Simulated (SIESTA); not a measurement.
## Several settings converged on a (110) slab of CoPt (cut from a parent of space group no. 123; 6 atoms in the cell)

```yaml
crystal:
  lattice:
    - [3.71850, 0.00000, 0.00000]
    - [0.00000, 3.82326, 0.00000]
    - [0.00000, 0.00000, 17.82331]
  atoms:
    - { symbol: Co, position: [0.00000, 0.75000, 0.39274], spin: 3.0 }
    - { symbol: Pt, position: [0.50000, 0.25000, 0.39274] }
    - { symbol: Co, position: [0.00000, 0.25000, 0.50000], spin: 3.0 }
    - { symbol: Pt, position: [0.50000, 0.75000, 0.50000] }
    - { symbol: Co, position: [0.00000, 0.75000, 0.60726], spin: 3.0 }
    - { symbol: Pt, position: [0.50000, 0.25000, 0.60726] }
```
(The spins are starting values, not results.)

Base method: GGA PBE, numerical atomic orbitals DZP, PseudoDojo PBE standard norm-conserving potentials (rewritten from UPF to PSML) in SIESTA.

Base settings: XC.functional = GGA; XC.authors = PBE; potentials = PseudoDojo PBE standard; PAO.BasisSize = DZP; PAO.EnergyShift = 0.005 Ry; MeshCutoff = 350 Ry; kgrid.MonkhorstPack = 4 4 1; OccupationFunction = MP; OccupationMPOrder = 0; ElectronicTemperature = 100 meV.

**The vacuum**

The mesh stays at the base's, so the ladder's end is converged at best in this setting alone.

Only quantities that move along the ladder and can be compared are tabulated; forces are left out, as grid noise moves with the cell.

```csv
vacuum between outermost atoms (Å),free energy less the last step's (meV/atom),net moment (μB/atom)
3.0,-170.49,1.080
5.0,-9.89,1.208
7.0,0.11,1.232
14.0,0.19,1.232
30.0,0.00,1.232
```

Smallest vacuum between outermost atoms (Å) that holds the free energy within 0.5 meV/atom of the last step, with all finer ones: 7.0; the step before is off by 9.9 meV/atom.

Smallest vacuum between outermost atoms (Å) that holds the net moment within 0.02 μB/atom of the last step, with all finer ones: 7.0; the step before is off by 0.024 μB/atom.

**The k-point mesh**

Only quantities that move along the ladder and can be compared are tabulated.

| kgrid.MonkhorstPack | free energy less the last step's (meV/atom) | largest difference of a force vector from the last step's (eV/Å) | net moment (μB/atom) |
|---|---|---|---|
| 2 2 1 | 92.51 | 0.267 | 1.241 |
| 4 4 1 | 0.93 | 0.014 | 1.232 |
| 5 5 1 | -6.74 | 0.068 | 1.328 |
| 23 22 1 | 0.00 | 0.000 | 1.275 |

Coarsest kgrid.MonkhorstPack that holds the net moment within 0.02 μB/atom: not settled: the last two steps still differ by 0.053 μB/atom, over half the tolerance, so the ladder does not show it.

**The cutoff of the real-space grid**

The mesh stays at the base's, so the ladder's end is converged at best in this setting alone.

Only quantities that move along the ladder and can be compared are tabulated.

```tsv
MeshCutoff	free energy less the last step's (meV/atom)	largest difference of a force vector from the last step's (eV/Å)
175 Ry (180 Ry used)	-11.54	0.005
210 Ry (223 Ry used)	-5.25	0.005
245 Ry (245 Ry used)	-4.13	0.004
350 Ry (406 Ry used)	-0.79	0.008
700 Ry (720 Ry used)	0.00	0.000
```

Coarsest MeshCutoff that holds the free energy within 2 meV/atom of the last step, with all finer ones: 350 Ry (406 Ry used); the step before is off by 4.1 meV/atom.

On the base run: the starting cell has typed, rounded lattice constants, without a prior relaxation at this level. The slab is cut from that crystal, and its faces are unrelaxed. Its lattice was rescaled by up to half a per cent. The magnetic order is the one reached from the typed start; others were not searched systematically. Values carry the incompleteness of an atom-centred basis. Without a gap this mesh is coarse (it stands for a supercell whose shortest in-plane vector is 15 Å).
